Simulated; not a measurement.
Adsorption energy and surface dipole of O2 on the 1x1 (10-10) surface of wurtzite ZnO (cut with top plane O + Zn), one in a 2x1 cell, started at the site 'top Zn', worked from the runs' numbers; total energies count from the potentials' own zero.

Host crystal: wurtzite ZnO, with a band gap (PBE, scalar-relativistic without spin-orbit coupling).

Method: PBE with D3(BJ) dispersion (plane waves to 420 eV, PAW).

Set-up: 34 atoms, 9.4 Å thick at the start under the adsorbate (thin: gaps and levels are the slab's own); mesh 3x4x1; 0.01 eV smearing; dipole correction on; 16 atoms held, the rest relaxed; no symmetry held; spin-polarised from one start with parallel moments (other orders not tried), ending with about 2.0 μB a cell; orders that need a larger cell were not tried, no spin-orbit, no U. At the end no host atom lies within bonding distance. In D3-corrected PBE it is, or lies within 0.03 eV of, the lowest of the starts that converged.

```
quantity                                                            value
----------------------------------------------------------  -------------
slab with the adsorbate                                     -63321.774 eV
clean slab, same cell and mesh                              -62191.661 eV
reference, O2(g)                                             -1129.944 eV
area of the cell                                                 34.72 Å²
change of the step from the bottom to the top vacuum level      -0.293 eV
```

What is the adsorption energy against this reference?

E(slab + adsorbate) − E(slab) − E(reference) = -0.17 eV, so in this state the adsorbate is more stable than in the reference, at a coverage of 2.88 a nm².

What dipole does adsorption add to the slab along the outward normal (Helmholtz relation, ε₀ = 0.005526 e/(V·Å))?

p = −ε₀·A·ΔV = 0.056 e·Å = 0.27 D; its positive end points to the vacuum, which lowers the vacuum level.
